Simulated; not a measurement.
Related cells compared by their work function (top / bottom face where they differ).

Cell A: a slab of composition Al68O12 built on Al (fcc, Fm-3m) (111), with 60 atoms on that crystal's sites, 80 atoms, hexagonal cell of 9.90 Å (84.9 Å²), symmetry Cm within 0.02 Å, 12.8 Å thick under 16 Å of vacuum, in-plane vectors held at the crystal's; planes from bottom to top: Al12 × 5 | Al8O8 | O4; foreign atoms: eight times O bound to 3 Al at 1.74–1.98 Å; four times O bound to 2 Al at 1.72 Å; spin state with PBE: run without spin, k-point mesh 4×4×1.
```xyz
80
Lattice="9.8987 0.0000 0.0000 -4.9493 8.5725 0.0000 0.0000 0.0000 28.9742" Properties=species:S:1:pos:R:3 pbc="T T T"
Al     0.8863     1.3909     8.0913
Al     0.0589    -0.0410    10.4436
Al     1.7059    -0.0433    12.7421
Al     0.8938     1.3954    15.0850
Al     4.9691     8.5248    17.3227
Al     3.3595    -0.0408     8.0855
Al     0.0622     2.8205    10.4326
Al     1.7150     2.8081    12.7368
Al    -1.5995     8.5280    15.0254
Al     0.0204     2.8410    17.4702
Al     8.3103     2.8138     8.0912
Al     2.5368     1.3837    10.4326
Al     9.1391     1.3914    12.7366
Al     8.3178     2.8016    15.0847
Al     2.4952     1.3505    17.4701
Al     8.0720     2.9988    19.7882
Al     0.6475     1.1907    19.7884
O      2.3605     1.4725    19.4392
O     -0.1137     2.7177    19.4392
O      2.7708     4.2377    20.9240
Al    -1.5884     5.6772     8.0913
Al    -2.4158     4.2452    10.4436
Al    -0.7687     4.2429    12.7421
Al    -1.5809     5.6816    15.0850
Al     7.4438     4.2386    17.3227
Al     0.8849     4.2454     8.0855
Al    -2.4125     7.1067    10.4326
Al    -0.7597     7.0944    12.7368
Al     0.8751     4.2418    15.0254
Al    -2.4542     7.1272    17.4702
Al     5.8357     7.1000     8.0912
Al     0.0622     5.6700    10.4326
Al     6.6644     5.6777    12.7366
Al     5.8432     7.0878    15.0847
Al     0.0206     5.6368    17.4701
Al     5.5973     7.2851    19.7882
Al    -1.8271     5.4770    19.7884
O     -0.1141     5.7587    19.4392
O     -2.5884     7.0039    19.4392
O      0.2961     8.5240    20.9240
Al     5.8356     1.3909     8.0913
Al     5.0082    -0.0410    10.4436
Al     6.6553    -0.0433    12.7421
Al     5.8431     1.3954    15.0850
Al     4.9691    -0.0477    17.3227
Al     8.3089    -0.0408     8.0855
Al     5.0115     2.8205    10.4326
Al     6.6643     2.8081    12.7368
Al     3.3498     8.5280    15.0254
Al     4.9698     2.8410    17.4702
Al     3.3610     2.8138     8.0912
Al     7.4862     1.3837    10.4326
Al     4.1897     1.3914    12.7366
Al     3.3685     2.8016    15.0847
Al     7.4446     1.3505    17.4701
Al     3.1226     2.9988    19.7882
Al     5.5969     1.1907    19.7884
O      7.3098     1.4725    19.4392
O      4.8356     2.7177    19.4392
O      7.7201     4.2377    20.9240
Al     3.3610     5.6772     8.0913
Al     2.5335     4.2452    10.4436
Al     4.1806     4.2429    12.7421
Al     3.3685     5.6816    15.0850
Al     2.4945     4.2386    17.3227
Al     5.8342     4.2454     8.0855
Al     2.5368     7.1067    10.4326
Al     4.1896     7.0944    12.7368
Al     5.8245     4.2418    15.0254
Al     2.4951     7.1272    17.4702
Al     0.8864     7.1000     8.0912
Al     5.0115     5.6700    10.4326
Al     1.7151     5.6777    12.7366
Al     0.8938     7.0878    15.0847
Al     4.9699     5.6368    17.4701
Al     0.6480     7.2851    19.7882
Al     3.1222     5.4770    19.7884
O      4.8352     5.7587    19.4392
O      2.3609     7.0039    19.4392
O      5.2455     8.5240    20.9240
```

Cell B: a slab of composition Al68O11 built on Al (fcc, Fm-3m) (111), with 60 atoms on that crystal's sites, 79 atoms, hexagonal cell of 9.90 Å (84.9 Å²), symmetry P1 within 0.02 Å, 12.9 Å thick under 16 Å of vacuum, in-plane vectors held at the crystal's; planes from bottom to top: Al12 × 5 | Al8O11; foreign atoms: O bound to 3 Al at 1.74–1.95 Å; O bound to 3 Al at 1.75–1.94 Å; O bound to 2 Al at 1.71–1.73 Å; O bound to 2 Al at 1.70–1.71 Å; O bound to 3 Al at 1.77–1.92 Å; O bound to 2 Al at 1.70–1.73 Å and others; spin state with PBE: run without spin, k-point mesh 4×4×1.
```
CELL_PARAMETERS angstrom
      9.89866     0.00000     0.00000
     -4.94933     8.57249     0.00000
      0.00000     0.00000    28.97417
ATOMIC_POSITIONS crystal
  Al 0.14919 0.14437 0.27737
  Al 0.98286 0.97765 0.35877
  Al 0.14807 0.97780 0.43868
  Al 0.15204 0.14594 0.52008
  Al 0.98173 0.98163 0.59809
  Al 0.31675 0.97868 0.27756
  Al 0.14964 0.31080 0.35896
  Al 0.31664 0.31168 0.43862
  Al 0.31243 0.97692 0.51779
  Al 0.15044 0.31698 0.60197
  Al 0.98314 0.31060 0.27863
  Al 0.31560 0.14398 0.35893
  Al 0.98380 0.14387 0.43874
  Al 0.98699 0.31347 0.51692
  Al 0.31619 0.14170 0.60372
  Al 0.12517 0.48099 0.68148
  Al 0.11955 0.13346 0.68284
  O  0.31119 0.16108 0.67047
  O  0.15108 0.31902 0.66885
  O  0.52133 0.47211 0.72162
  Al 0.15067 0.64623 0.27864
  Al 0.98291 0.47795 0.35980
  Al 0.15235 0.47987 0.43865
  Al 0.15144 0.64885 0.51845
  Al 0.98029 0.47710 0.59580
  Al 0.31545 0.47732 0.27768
  Al 0.15070 0.81239 0.35904
  Al 0.31726 0.81178 0.43890
  Al 0.31839 0.47964 0.51875
  Al 0.15002 0.80869 0.60353
  Al 0.98364 0.81154 0.27817
  Al 0.31772 0.64542 0.35884
  Al 0.98333 0.64641 0.43828
  Al 0.98262 0.81030 0.52029
  Al 0.31261 0.64765 0.59800
  Al 0.98214 0.83487 0.68300
  Al 0.30067 0.80132 0.69494
  O  0.46624 0.96177 0.71305
  O  0.14062 0.80661 0.66968
  O  0.80599 0.14818 0.70878
  Al 0.65020 0.14590 0.27884
  Al 0.48230 0.97729 0.35896
  Al 0.64942 0.97732 0.43887
  Al 0.64880 0.14664 0.51754
  Al 0.48105 0.97745 0.59664
  Al 0.81581 0.97683 0.27742
  Al 0.64930 0.31199 0.35907
  Al 0.81522 0.31058 0.43831
  Al 0.81706 0.97730 0.51798
  Al 0.64867 0.30770 0.60140
  Al 0.48312 0.31164 0.27782
  Al 0.81608 0.14344 0.35938
  Al 0.48201 0.14480 0.43802
  Al 0.48235 0.31027 0.51942
  Al 0.81360 0.14434 0.59459
  Al 0.48993 0.32138 0.68589
  Al 0.83123 0.31426 0.68131
  O  0.65057 0.30500 0.66811
  O  0.24753 0.62385 0.71882
  Al 0.64908 0.64471 0.27733
  Al 0.48289 0.47796 0.35888
  Al 0.64746 0.47799 0.43882
  Al 0.65248 0.64697 0.52116
  Al 0.48497 0.48407 0.59838
  Al 0.81586 0.47797 0.27844
  Al 0.64910 0.81070 0.35833
  Al 0.81597 0.81097 0.43853
  Al 0.81259 0.47708 0.51718
  Al 0.64514 0.81994 0.60672
  Al 0.48327 0.81113 0.27714
  Al 0.81544 0.64414 0.35917
  Al 0.48433 0.64547 0.43895
  Al 0.48666 0.81272 0.51916
  Al 0.81424 0.64232 0.60411
  Al 0.63871 0.98270 0.69375
  Al 0.61416 0.62429 0.68302
  O  0.80910 0.66106 0.67135
  O  0.63764 0.81181 0.67543
  O  0.02109 0.98243 0.72130
```

Cell C: a slab of composition Al68ClO11 built on Al (fcc, Fm-3m) (111), with 60 atoms on that crystal's sites, 80 atoms, hexagonal cell of 9.90 Å (84.9 Å²), symmetry P1 within 0.02 Å, 14.2 Å thick under 17 Å of vacuum, in-plane vectors held at the crystal's; planes from bottom to top: Al12 × 5 | Al8O11 | Cl; foreign atoms: O bound to 3 Al at 1.75–1.93 Å; O bound to 3 Al at 1.86–1.94 Å; O bound to 3 Al at 1.77–1.92 Å; two times O bound to 2 Al at 1.69–1.71 Å; O bound to 3 Al at 1.80–1.83 Å; O bound to 3 Al at 1.77–1.86 Å and others; spin state with PBE: run without spin, k-point mesh 4×4×1.
```yaml
crystal:
  lattice:
    - [9.89866, 0.00000, 0.00000]
    - [-4.94933, 8.57249, 0.00000]
    - [0.00000, 0.00000, 31.12476]
  atoms:
    - { symbol: Al, position: [0.15522, 0.15398, 0.25716] }
    - { symbol: Al, position: [0.98833, 0.98686, 0.33317] }
    - { symbol: Al, position: [0.15251, 0.98693, 0.40730] }
    - { symbol: Al, position: [0.15953, 0.15830, 0.48406] }
    - { symbol: Al, position: [0.98873, 0.99684, 0.55466] }
    - { symbol: Al, position: [0.32179, 0.98692, 0.25736] }
    - { symbol: Al, position: [0.15501, 0.32012, 0.33290] }
    - { symbol: Al, position: [0.32208, 0.31993, 0.40755] }
    - { symbol: Al, position: [0.31951, 0.98954, 0.47965] }
    - { symbol: Al, position: [0.14035, 0.32607, 0.57407] }
    - { symbol: Al, position: [0.98924, 0.32077, 0.25713] }
    - { symbol: Al, position: [0.32063, 0.15313, 0.33319] }
    - { symbol: Al, position: [0.99010, 0.15356, 0.40739] }
    - { symbol: Al, position: [0.99405, 0.32260, 0.48083] }
    - { symbol: Al, position: [0.31365, 0.15783, 0.56403] }
    - { symbol: Al, position: [0.01458, 0.42258, 0.64564] }
    - { symbol: Al, position: [0.10169, 0.10761, 0.63831] }
    - { symbol: O, position: [0.30387, 0.17395, 0.62555] }
    - { symbol: O, position: [0.10610, 0.29749, 0.63552] }
    - { symbol: O, position: [0.52058, 0.49514, 0.62697] }
    - { symbol: Al, position: [0.15717, 0.65561, 0.25762] }
    - { symbol: Al, position: [0.98986, 0.48703, 0.33316] }
    - { symbol: Al, position: [0.15775, 0.48909, 0.40722] }
    - { symbol: Al, position: [0.15796, 0.65325, 0.48221] }
    - { symbol: Al, position: [0.98566, 0.48243, 0.55463] }
    - { symbol: Al, position: [0.32198, 0.48701, 0.25772] }
    - { symbol: Al, position: [0.15616, 0.82143, 0.33320] }
    - { symbol: Al, position: [0.32167, 0.81991, 0.40726] }
    - { symbol: Al, position: [0.32347, 0.48549, 0.48290] }
    - { symbol: Al, position: [0.15763, 0.82595, 0.55374] }
    - { symbol: Al, position: [0.98976, 0.82108, 0.25747] }
    - { symbol: Al, position: [0.32320, 0.65396, 0.33338] }
    - { symbol: Al, position: [0.98955, 0.65380, 0.40714] }
    - { symbol: Al, position: [0.98511, 0.81698, 0.48187] }
    - { symbol: Al, position: [0.32213, 0.64863, 0.55621] }
    - { symbol: Al, position: [0.02700, 0.77414, 0.64896] }
    - { symbol: Al, position: [0.27651, 0.74143, 0.63291] }
    - { symbol: O, position: [0.41845, 0.82413, 0.67018] }
    - { symbol: O, position: [0.18595, 0.84829, 0.61107] }
    - { symbol: O, position: [0.72409, 0.07711, 0.68425] }
    - { symbol: Al, position: [0.65503, 0.15401, 0.25887] }
    - { symbol: Al, position: [0.48816, 0.98722, 0.33393] }
    - { symbol: Al, position: [0.65651, 0.98639, 0.40655] }
    - { symbol: Al, position: [0.65515, 0.15770, 0.47841] }
    - { symbol: Al, position: [0.48984, 0.98949, 0.54918] }
    - { symbol: Al, position: [0.82183, 0.98647, 0.25738] }
    - { symbol: Al, position: [0.65565, 0.32106, 0.33403] }
    - { symbol: Al, position: [0.82477, 0.32290, 0.40706] }
    - { symbol: Al, position: [0.82330, 0.98464, 0.48050] }
    - { symbol: Al, position: [0.65686, 0.30781, 0.56457] }
    - { symbol: Al, position: [0.48875, 0.31968, 0.25860] }
    - { symbol: Al, position: [0.82374, 0.15441, 0.33335] }
    - { symbol: Al, position: [0.48718, 0.15622, 0.40648] }
    - { symbol: Al, position: [0.48902, 0.32167, 0.48650] }
    - { symbol: Al, position: [0.82103, 0.15546, 0.55038] }
    - { symbol: Al, position: [0.48627, 0.31199, 0.64561] }
    - { symbol: Al, position: [0.73791, 0.24491, 0.66606] }
    - { symbol: O, position: [0.62439, 0.26756, 0.62326] }
    - { symbol: O, position: [0.08980, 0.62505, 0.66200] }
    - { symbol: Al, position: [0.65684, 0.65453, 0.25776] }
    - { symbol: Al, position: [0.48892, 0.48708, 0.33390] }
    - { symbol: Al, position: [0.65425, 0.48777, 0.40832] }
    - { symbol: Al, position: [0.65557, 0.65255, 0.48822] }
    - { symbol: Al, position: [0.48492, 0.48979, 0.56629] }
    - { symbol: Al, position: [0.82264, 0.48794, 0.25832] }
    - { symbol: Al, position: [0.65593, 0.82028, 0.33289] }
    - { symbol: Al, position: [0.82016, 0.81815, 0.40714] }
    - { symbol: Al, position: [0.81810, 0.48571, 0.48186] }
    - { symbol: Al, position: [0.65592, 0.83267, 0.56204] }
    - { symbol: Al, position: [0.48979, 0.82014, 0.25789] }
    - { symbol: Al, position: [0.82212, 0.65356, 0.33372] }
    - { symbol: Al, position: [0.49091, 0.65335, 0.40765] }
    - { symbol: Al, position: [0.49231, 0.81829, 0.48038] }
    - { symbol: Al, position: [0.82742, 0.64763, 0.56429] }
    - { symbol: Al, position: [0.61301, 0.88387, 0.67119] }
    - { symbol: Al, position: [0.67824, 0.67663, 0.65031] }
    - { symbol: O, position: [0.83873, 0.66426, 0.62475] }
    - { symbol: O, position: [0.66870, 0.83019, 0.61971] }
    - { symbol: O, position: [0.03348, 0.94166, 0.66978] }
    - { symbol: Cl, position: [0.56159, 0.30598, 0.71187] }
```

All numbers come from an electronic-structure code, plane waves with PAW, the program's default PAW set, cutoff 420 eV, 500 eV for r2SCAN. The structures are at rest with PBE, within the held lattices; other levels are single points on them. Neutral cells; Fermi-Dirac smearing of at most 0.10 eV in the solids, energies taken to zero width. The lattices are those relaxed with PBE or held as stated, so at other levels the solids can be strained, which adds to the spread. Larger cells are relaxed from a start prepared with the learned potential CHGNet, on a coarser mesh till forces fall under 0.03 eV/Å, which some starts already meet. No structure search was made; lower ones may exist. Values are for these cell sizes. A dispersion term ran beside these levels; it doesn't touch the electrons. Vacuum level less Fermi level; the slabs are metallic.

Q: Give the work function (top / bottom face where they differ) (eV) at the level PBE, cell by cell.

A: 
| cell | PBE |
|---|---|
| A | 4.80 / 3.98 |
| B | 4.63 / 4.02 |
| C | 4.65 / 4.02 |

With PBE the top face's value is highest for A. B and C are too close to rank: the bare Al bottom faces, nominally alike in all three cells, scatter by at least as much.

Q: Does the picture change with the functional?

A: 
```
cell       r2SCAN
----  -----------
A     4.85 / 4.02
B     4.68 / 4.07
C     4.73 / 4.07
```

No: with r2SCAN the top face's value is again highest for A, and B and C again differ by no more than the bare bottom faces scatter.
